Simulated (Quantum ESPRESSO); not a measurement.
Output of a Quantum ESPRESSO run (abridged):

```
     file Ni.pz-n-kjpaw_psl.1.0.0.UPF: wavefunction(s)  4S 3D renormalized
     file Se.pz-n-kjpaw_psl.1.0.0.UPF: wavefunction(s)  4S renormalized
     Message from routine setup:
     using ibrav=0 with symmetry is DISCOURAGED, use correct ibrav instead
     G-vector sticks info
     --------------------
     sticks:   dense  smooth     PW     G-vecs:    dense   smooth      PW
     Sum        1457     969    293                41749    22713    3695

     bravais-lattice index     =            0
     lattice parameter (alat)  =       7.8057  a.u.
     unit-cell volume          =     475.4896 (a.u.)^3
     number of atoms/cell      =            5
     number of atomic types    =            2
     number of electrons       =        42.00
     number of Kohn-Sham states=           25
     kinetic-energy cutoff     =      50.0000  Ry
     charge density cutoff     =     300.0000  Ry
     scf convergence threshold =      1.0E-10
     mixing beta               =       0.4000
     number of iterations used =            8  plain     mixing
     Exchange-correlation= SLA  PZ   NOGX NOGC
                           (   1   1   0   0   0   0   0)

     crystal axes: (cart. coord. in units of alat)
               a(1) = (   0.711423   0.410740   0.570237 )
               a(2) = (  -0.711423   0.410740   0.570237 )
               a(3) = (   0.000000  -0.821480   0.570237 )

     reciprocal axes: (cart. coord. in units 2 pi/alat)
               b(1) = (  0.702817  0.405772  0.584552 )
               b(2) = ( -0.702817  0.405772  0.584552 )
               b(3) = (  0.000000 -0.811543  0.584552 )

     ./Ni.pz-n-kjpaw_psl.1.0.0.UPF
     Pseudo is Projector augmented-wave + core cor, Zval = 10.0
     Shape of augmentation charge: PSQ
     Using radial grid of 1195 points,  6 beta functions with:
     Q(r) pseudized with 0 coefficients

     ./Se.pz-n-kjpaw_psl.1.0.0.UPF
     Pseudo is Projector augmented-wave + core cor, Zval =  6.0
     Shape of augmentation charge: PSQ
     Using radial grid of 1211 points,  4 beta functions with:
     Q(r) pseudized with 0 coefficients

     atomic species   valence    mass     pseudopotential
     Ni               10.00    58.69340     Ni( 1.00)
     Se                6.00    78.97100     Se( 1.00)

      6 Sym. Ops. (no inversion) found

   Cartesian axes

     site n.     atom                  positions (alat units)
         1        Ni     tau(   1) = (  -0.3603142   0.4107400   0.5702372  )
         2        Ni     tau(   2) = (  -0.1755542  -0.5174113   0.5702372  )
         3        Ni     tau(   3) = (   0.5358684   0.1066712   0.5702372  )
         4        Se     tau(   4) = (   0.0000000   0.0000000   0.4411583  )
         5        Se     tau(   5) = (   0.0000000   0.0000000   1.2695533  )

     number of k points=    44  Gaussian smearing, width (Ry)=  0.0073
                       cart. coord. in units 2pi/alat
        k(    1) = (   0.0000000   0.0000000   0.0000000), wk =   0.0058309
        k(    2) = (   0.0000000  -0.1159348   0.0835074), wk =   0.0349854
        k(    3) = (   0.0000000  -0.2318695   0.1670149), wk =   0.0349854
   [... 41 lines left out ...]

     Dense  grid:    41749 G-vectors     FFT dimensions: (  45,  45,  45)

     Smooth grid:    22713 G-vectors     FFT dimensions: (  36,  36,  36)

     Initial potential from superposition of free atoms

     starting charge      41.9993, renormalised to      42.0000

     Self-consistent Calculation

     iteration #  1     ecut=    50.00 Ry     beta= 0.40
     Davidson diagonalization with overlap
     ethr =  1.00E-02,  avg # of iterations =  2.8

     total energy              =    -907.67964187 Ry
     estimated scf accuracy    <       1.33454268 Ry

     iteration #  2     ecut=    50.00 Ry     beta= 0.40
     Davidson diagonalization with overlap
     ethr =  3.18E-03,  avg # of iterations =  3.0

     total energy              =    -908.01584504 Ry
     estimated scf accuracy    <       2.79619154 Ry

     iteration #  3     ecut=    50.00 Ry     beta= 0.40
     Davidson diagonalization with overlap
     ethr =  3.18E-03,  avg # of iterations =  2.0

     total energy              =    -908.29300387 Ry
     estimated scf accuracy    <       0.05745197 Ry

   [... 8 blocks of this kind left out ...]

     iteration # 12     ecut=    50.00 Ry     beta= 0.40
     Davidson diagonalization with overlap
     ethr =  1.38E-11,  avg # of iterations =  2.0

     total energy              =    -908.31864541 Ry
     estimated scf accuracy    <          1.1E-09 Ry

     iteration # 13     ecut=    50.00 Ry     beta= 0.40
     Davidson diagonalization with overlap
     ethr =  2.56E-12,  avg # of iterations =  2.0

     End of self-consistent calculation

          k = 0.0000 0.0000 0.0000 (  2879 PWs)   bands (ev):

    -4.7062  -2.6619   5.2858   5.4099   5.4099   6.5345   6.5345   6.9396
     7.9214   8.9028   8.9028   9.0788   9.0788   9.1004   9.5392   9.5392
    10.0620  10.2580  10.2580  10.6720  12.4681  12.4681  13.1959  13.2101
    13.4778

          k = 0.0000-0.1159 0.0835 (  2847 PWs)   bands (ev):

    -4.5957  -2.7325   5.1480   5.4071   5.4944   6.2668   6.5998   6.8412
     7.9630   8.7168   8.8546   9.0340   9.1374   9.2627   9.5320   9.6685
    10.0537  10.1395  10.2571  10.7398  11.9644  12.5420  12.8742  13.4719
    13.6554

   [... 42 blocks of this kind left out ...]

     the Fermi energy is    11.2906 ev

!    total energy              =    -908.31864541 Ry
     estimated scf accuracy    <          7.5E-11 Ry
     smearing contrib. (-TS)   =      -0.00065127 Ry
     internal energy E=F+TS    =    -908.31799414 Ry

     The total energy is F=E-TS. E is the sum of the following terms:
     one-electron contribution =     -77.05823996 Ry
     hartree contribution      =      90.04422169 Ry
     xc contribution           =    -136.43934189 Ry
     ewald contribution        =    -216.47364520 Ry
     one-center paw contrib.   =    -568.39098878 Ry

     convergence has been achieved in  13 iterations

     Forces acting on atoms (cartesian axes, Ry/au):

     atom    1 type  1   force =     0.00549065   -0.00000000    0.00000000
     atom    2 type  1   force =    -0.00274532    0.00475504    0.00000000
     atom    3 type  1   force =    -0.00274532   -0.00475504   -0.00000000
     atom    4 type  2   force =    -0.00000000    0.00000000    0.01237411
     atom    5 type  2   force =     0.00000000    0.00000000   -0.01237411

     Total force =     0.019917     Total SCF correction =     0.000016

          total   stress  (Ry/bohr**3)                   (kbar)     P=       11.14
   0.00006122   0.00000000  -0.00000000            9.01        0.00       -0.00
   0.00000000   0.00006122   0.00000000            0.00        9.01        0.00
   0.00000000   0.00000000   0.00010466            0.00        0.00       15.40

   JOB DONE.
```

Problem. What input produced this log?

Solution. Other spellings and defaults could give the same log, and not every line can be read from it. The input that was run (DFT, LDA (PZ), plane waves, PSlibrary PAW (LDA) pseudopotentials):

```fortran
&CONTROL
  calculation = 'scf',
  prefix = 'run',
  outdir = './tmp/',
  pseudo_dir = './',
  tprnfor = .true.,
  tstress = .true.,
/
&SYSTEM
  ibrav = 0,
  nat = 5,
  ntyp = 2,
  ecutwfc = 50,
  ecutrho = 300,
  occupations = 'smearing',
  smearing = 'gauss',
  degauss = 0.0073499,
/
&ELECTRONS
  conv_thr = 1e-10,
  mixing_beta = 0.4,
/
ATOMIC_SPECIES
Ni    58.6934  Ni.pz-n-kjpaw_psl.1.0.0.UPF
Se    78.9710  Se.pz-n-kjpaw_psl.1.0.0.UPF
CELL_PARAMETERS {angstrom}
   2.9386100509     1.6966073039     2.3554280000
  -2.9386100509     1.6966073039     2.3554280000
   0.0000000000    -3.3932146079     2.3554280000
ATOMIC_POSITIONS {angstrom}
Ni   -1.4883178325    1.6966073039    2.3554280000
Ni   -0.7251461092   -2.1372247038    2.3554280000
Ni    2.2134639417    0.4406173999    2.3554280000
Se    0.0000000000    0.0000000000    1.8222533179
Se    0.0000000000    0.0000000000    5.2440306821
K_POINTS {automatic}
7 7 7  0 0 0
```

The starting cell comes from a database of computed structures (which also holds hypothetical and non-ambient phases and stackings), without a prior relaxation at this level. Its lattice was rescaled by a random factor within 2.5 % of one. Spin polarisation is off, so a magnetic state, if there is one, cannot be reached.
